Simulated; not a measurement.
Cell of fcc La (1 1 0) on Si0.875Ge0.125, ordered (1 1 0) (film strained to the substrate, started from cuts of the bulks), with its geometry taken from a PBE run:

```yaml
crystal:
  lattice:
    - [7.77238, -0.01476, 0.31204]
    - [-0.00173, 5.49201, 0.30285]
    - [2.91714, 1.36523, 23.82927]
  atoms:
    - { symbol: Ge, position: [0.67159, 0.06335, 0.02043] }
    - { symbol: Si, position: [0.17135, 0.05183, 0.02120] }
    - { symbol: Si, position: [0.91710, 0.81018, 0.03399] }
    - { symbol: Si, position: [0.41273, 0.80985, 0.03385] }
    - { symbol: Ge, position: [0.08827, 0.95606, 0.18849] }
    - { symbol: Si, position: [0.58787, 0.95403, 0.18944] }
    - { symbol: Si, position: [0.12977, 0.25222, 0.10489] }
    - { symbol: Si, position: [0.62816, 0.24883, 0.10818] }
    - { symbol: Si, position: [0.87699, 0.49540, 0.10944] }
    - { symbol: Si, position: [0.37808, 0.49541, 0.10945] }
    - { symbol: Si, position: [0.33924, 0.70082, 0.19233] }
    - { symbol: Si, position: [0.83357, 0.70070, 0.19234] }
    - { symbol: Ge, position: [0.50751, 0.86749, 0.35178] }
    - { symbol: Si, position: [0.00755, 0.86882, 0.35181] }
    - { symbol: Si, position: [0.54783, 0.17050, 0.27036] }
    - { symbol: Si, position: [0.04694, 0.16775, 0.27206] }
    - { symbol: Si, position: [0.29515, 0.41370, 0.27504] }
    - { symbol: Si, position: [0.79584, 0.41375, 0.27510] }
    - { symbol: Si, position: [0.75735, 0.61386, 0.35916] }
    - { symbol: Si, position: [0.25035, 0.61367, 0.35912] }
    - { symbol: Ge, position: [0.93477, 0.74921, 0.49817] }
    - { symbol: Si, position: [0.43276, 0.76363, 0.50191] }
    - { symbol: Si, position: [0.96950, 0.10610, 0.42820] }
    - { symbol: Si, position: [0.46833, 0.10255, 0.43083] }
    - { symbol: Si, position: [0.71131, 0.34355, 0.44516] }
    - { symbol: Si, position: [0.21102, 0.34343, 0.44514] }
    - { symbol: Si, position: [0.15553, 0.76986, 0.56302] }
    - { symbol: Si, position: [0.64934, 0.76981, 0.56304] }
    - { symbol: La, position: [0.85497, 0.70809, 0.65875] }
    - { symbol: La, position: [0.35400, 0.71491, 0.66041] }
    - { symbol: La, position: [0.90920, 0.25198, 0.54975] }
    - { symbol: La, position: [0.40866, 0.26373, 0.55030] }
    - { symbol: La, position: [0.27644, 0.64094, 0.81533] }
    - { symbol: La, position: [0.77678, 0.64003, 0.81452] }
    - { symbol: La, position: [0.56150, 0.17688, 0.74544] }
    - { symbol: La, position: [0.06283, 0.17701, 0.74544] }
    - { symbol: La, position: [0.69901, 0.56666, 0.96566] }
    - { symbol: La, position: [0.19744, 0.55480, 0.96755] }
    - { symbol: La, position: [0.98255, 0.09123, 0.90511] }
    - { symbol: La, position: [0.47566, 0.09148, 0.90519] }
```

Level of theory: r2SCAN (plane waves to 500 eV, PAW). No spin–orbit coupling; the runs are not spin-polarised. Its k-point mesh 4×5×1, Fermi–Dirac width 0.05 eV.

### Question
Give the plane-averaged electrostatic potential energy of an electron along the normal (the smooth PAW potential), about its mean over the cell.

### Answer
```
z (Å) | V (eV)
    0.000 | ############# -1.62
    0.262 | ########## -2.75
    0.524 | ###### -3.89
    0.786 | ######## -3.35
    1.048 | ############## -0.94
    1.310 | ####################### 2.21
    1.572 | ############################ 4.01
    1.834 | ######################### 3.05
    2.096 | ################ -0.20
    2.358 | ######### -3.03
    2.620 | ####### -3.61
    2.882 | ############# -1.56
    3.144 | ###################### 1.95
    3.406 | ############################# 4.40
    3.668 | ############################ 4.16
    3.930 | ##################### 1.57
    4.192 | ############# -1.60
    4.454 | ######## -3.25
    4.716 | ########## -2.42
    4.978 | ################## 0.43
    5.240 | ########################### 3.61
    5.502 | ############################# 4.66
    5.764 | ######################### 3.01
    6.026 | ################ -0.47
    6.288 | ######## -3.13
    6.550 | ######## -3.35
    6.812 | ############## -1.00
    7.074 | ######################## 2.53
    7.337 | ############################# 4.60
    7.599 | ############################ 3.95
    7.861 | #################### 1.25
    8.123 | ############ -1.71
    8.385 | ######### -2.98
    8.647 | ############ -1.83
    8.909 | #################### 1.08
    9.171 | ########################### 3.89
    9.433 | ############################ 4.28
    9.695 | ####################### 2.32
    9.957 | ############### -0.61
   10.219 | ########## -2.60
   10.481 | ########## -2.40
   10.743 | ################ -0.30
   11.005 | ###################### 1.89
   11.267 | ######################## 2.70
   11.529 | ###################### 2.06
   11.922 | ################## 0.48
   12.184 | ############## -0.95
   12.446 | ########## -2.63
   12.708 | ##### -4.27
   12.970 | # -5.73
   13.232 |  -6.27
   13.494 | ##### -4.52
   13.756 | ############### -0.55
   14.018 | ########################## 3.20
   14.280 | ############################## 4.86
   14.542 | ############################## 4.77
   14.804 | ######################### 3.05
   15.066 | ################### 0.85
   15.328 | ################ -0.29
   15.590 | ############### -0.60
   15.852 | ############### -0.63
   16.114 | ################## 0.39
   16.376 | ####################### 2.13
   16.638 | ######################## 2.70
   16.900 | ##################### 1.44
   17.162 | ################# -0.04
   17.424 | ############### -0.61
   17.686 | ############## -0.92
   17.948 | ############## -1.16
   18.210 | ############### -0.66
   18.472 | ################ -0.45
   18.734 | ############## -1.06
   18.996 | ############## -1.12
   19.258 | ############### -0.70
   19.520 | ################ -0.26
   19.782 | #################### 1.06
   20.044 | ######################### 2.99
   20.306 | ########################### 3.77
   20.568 | ######################## 2.62
   20.830 | ################### 0.62
   21.092 | ############### -0.63
   21.354 | ############## -1.25
   21.617 | ########### -2.03
   21.879 | ########## -2.45
   22.141 | ########## -2.55
   22.403 | ########## -2.44
   22.665 | ############ -1.93
   22.927 | ############# -1.57
   23.189 | ############# -1.55
   23.451 | ############# -1.52
```
